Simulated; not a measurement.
Start of a relaxation of polar orthorhombic HfO2 with Zn and one O vacancy, 48 sites, prepared with a machine-learned potential:

```yaml
crystal:
  lattice:
    - [10.58774, 0.00000, 0.00000]
    - [0.00000, 10.13816, 0.00000]
    - [0.00000, 0.00000, 5.10122]
  atoms:
    - { symbol: Zn, position: [0.28525, 0.35502, 0.30056] }
    - { symbol: Hf, position: [0.26966, 0.87317, 0.26129] }
    - { symbol: Hf, position: [0.76873, 0.36569, 0.25896] }
    - { symbol: Hf, position: [0.76102, 0.87383, 0.27601] }
    - { symbol: Hf, position: [0.47603, 0.36922, 0.77897] }
    - { symbol: Hf, position: [0.48387, 0.86976, 0.76536] }
    - { symbol: Hf, position: [0.99047, 0.36638, 0.74499] }
    - { symbol: Hf, position: [0.98379, 0.87514, 0.77478] }
    - { symbol: Hf, position: [0.23633, 0.13906, 0.75931] }
    - { symbol: Hf, position: [0.23832, 0.64374, 0.72373] }
    - { symbol: Hf, position: [0.73225, 0.13692, 0.76151] }
    - { symbol: Hf, position: [0.73056, 0.63288, 0.76718] }
    - { symbol: Hf, position: [0.02115, 0.13689, 0.25485] }
    - { symbol: Hf, position: [0.99675, 0.63978, 0.27815] }
    - { symbol: Hf, position: [0.51547, 0.13751, 0.26109] }
    - { symbol: Hf, position: [0.51585, 0.62815, 0.26722] }
    - { symbol: O, position: [0.42251, 0.47259, 0.12191] }
    - { symbol: O, position: [0.43443, 0.96628, 0.11667] }
    - { symbol: O, position: [0.94451, 0.47164, 0.09885] }
    - { symbol: O, position: [0.93211, 0.96682, 0.12104] }
    - { symbol: O, position: [0.31857, 0.47182, 0.64033] }
    - { symbol: O, position: [0.31821, 0.96559, 0.61268] }
    - { symbol: O, position: [0.82465, 0.47683, 0.59523] }
    - { symbol: O, position: [0.82003, 0.97133, 0.62191] }
    - { symbol: O, position: [0.07001, 0.02946, 0.60405] }
    - { symbol: O, position: [0.07586, 0.53134, 0.59032] }
    - { symbol: O, position: [0.57180, 0.02823, 0.60985] }
    - { symbol: O, position: [0.56901, 0.53059, 0.61683] }
    - { symbol: O, position: [0.17649, 0.02099, 0.09186] }
    - { symbol: O, position: [0.68088, 0.03364, 0.11048] }
    - { symbol: O, position: [0.68149, 0.52906, 0.11227] }
    - { symbol: O, position: [0.14011, 0.26265, 0.49218] }
    - { symbol: O, position: [0.13452, 0.77115, 0.48811] }
    - { symbol: O, position: [0.64115, 0.26723, 0.50439] }
    - { symbol: O, position: [0.63522, 0.76669, 0.51502] }
    - { symbol: O, position: [0.10775, 0.25826, 0.98209] }
    - { symbol: O, position: [0.10403, 0.73370, 0.99378] }
    - { symbol: O, position: [0.61419, 0.26912, 0.00895] }
    - { symbol: O, position: [0.60552, 0.76328, 0.01322] }
    - { symbol: O, position: [0.36781, 0.22441, 0.02077] }
    - { symbol: O, position: [0.35284, 0.73342, 0.00580] }
    - { symbol: O, position: [0.86243, 0.23735, 0.00058] }
    - { symbol: O, position: [0.85215, 0.73623, 0.03250] }
    - { symbol: O, position: [0.39431, 0.22627, 0.53361] }
    - { symbol: O, position: [0.38597, 0.73286, 0.50530] }
    - { symbol: O, position: [0.89003, 0.23562, 0.50046] }
    - { symbol: O, position: [0.88320, 0.73864, 0.53318] }
```

Level of theory: PBE (plane waves to 420 eV, PAW). No spin–orbit coupling. Its k-point mesh 2×2×4, Fermi–Dirac width 0.01 eV.

Held fixed: nothing of the cell; free forces relaxed under 0.03 eV/Å.

### Question
What does it relax into, and how much energy is released?

### Answer
The energy falls by 0.128 eV, and the end has space group P1.

```yaml
crystal:
  lattice:
    - [10.61059, -0.05417, 0.07794]
    - [-0.05187, 10.13329, 0.00549]
    - [0.03755, 0.00276, 5.13336]
  atoms:
    - { symbol: Zn, position: [0.28764, 0.35690, 0.31230] }
    - { symbol: Hf, position: [0.27046, 0.87442, 0.26206] }
    - { symbol: Hf, position: [0.76871, 0.36528, 0.25434] }
    - { symbol: Hf, position: [0.76035, 0.87495, 0.26928] }
    - { symbol: Hf, position: [0.47430, 0.36973, 0.78896] }
    - { symbol: Hf, position: [0.48406, 0.86792, 0.76434] }
    - { symbol: Hf, position: [0.99153, 0.36483, 0.73868] }
    - { symbol: Hf, position: [0.98399, 0.87362, 0.76910] }
    - { symbol: Hf, position: [0.23672, 0.13976, 0.75835] }
    - { symbol: Hf, position: [0.23552, 0.64485, 0.72588] }
    - { symbol: Hf, position: [0.73321, 0.13681, 0.75666] }
    - { symbol: Hf, position: [0.73090, 0.63304, 0.76448] }
    - { symbol: Hf, position: [0.02120, 0.13584, 0.25261] }
    - { symbol: Hf, position: [0.99358, 0.63798, 0.27869] }
    - { symbol: Hf, position: [0.51547, 0.13781, 0.26332] }
    - { symbol: Hf, position: [0.51735, 0.62791, 0.26931] }
    - { symbol: O, position: [0.42206, 0.46967, 0.14136] }
    - { symbol: O, position: [0.43634, 0.96531, 0.11710] }
    - { symbol: O, position: [0.94528, 0.47153, 0.08791] }
    - { symbol: O, position: [0.93235, 0.96641, 0.11641] }
    - { symbol: O, position: [0.31338, 0.46980, 0.67467] }
    - { symbol: O, position: [0.32027, 0.96655, 0.61130] }
    - { symbol: O, position: [0.82590, 0.47745, 0.58844] }
    - { symbol: O, position: [0.82130, 0.97137, 0.61774] }
    - { symbol: O, position: [0.07129, 0.03187, 0.60243] }
    - { symbol: O, position: [0.07802, 0.53079, 0.57528] }
    - { symbol: O, position: [0.57201, 0.02927, 0.61156] }
    - { symbol: O, position: [0.56796, 0.53146, 0.62237] }
    - { symbol: O, position: [0.17751, 0.02055, 0.09047] }
    - { symbol: O, position: [0.68186, 0.03572, 0.11074] }
    - { symbol: O, position: [0.68158, 0.52962, 0.11306] }
    - { symbol: O, position: [0.14167, 0.26637, 0.48454] }
    - { symbol: O, position: [0.13112, 0.77370, 0.48902] }
    - { symbol: O, position: [0.64234, 0.26730, 0.50370] }
    - { symbol: O, position: [0.63484, 0.76743, 0.51587] }
    - { symbol: O, position: [0.10651, 0.25712, 0.97625] }
    - { symbol: O, position: [0.10317, 0.72901, 0.99314] }
    - { symbol: O, position: [0.61421, 0.27119, 0.00978] }
    - { symbol: O, position: [0.60687, 0.76534, 0.01429] }
    - { symbol: O, position: [0.36735, 0.22132, 0.02683] }
    - { symbol: O, position: [0.35213, 0.73264, 0.00677] }
    - { symbol: O, position: [0.86229, 0.23627, 0.99832] }
    - { symbol: O, position: [0.85175, 0.73595, 0.02815] }
    - { symbol: O, position: [0.39502, 0.22882, 0.53885] }
    - { symbol: O, position: [0.38491, 0.73103, 0.50504] }
    - { symbol: O, position: [0.88981, 0.23469, 0.49754] }
    - { symbol: O, position: [0.88121, 0.73901, 0.53089] }
```
